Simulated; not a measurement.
A. zinc blende AlAs
B. AgCl (rock salt, Fm-3m)
C. rock salt NaCl
D. LiBr (rock salt, Fm-3m)

Unless called populations, κ holds the coherence term between modes besides the Boltzmann populations.

Q: Rank these crystals by direction-averaged lattice thermal conductivity at 300 K, highest first (a three-phonon Boltzmann calculation with natural isotopes, PBEsol functional, plane-wave PAW).

A: A (84 W/(m K)), C (8.6 W/(m K)), D (2.9 W/(m K)), B (0.69 W/(m K))

 Spin-orbit coupling is not included.

The result is for a perfect infinite crystal and omits four-phonon processes.

The PAW data sets were generated under PBE and serve the other functionals too.
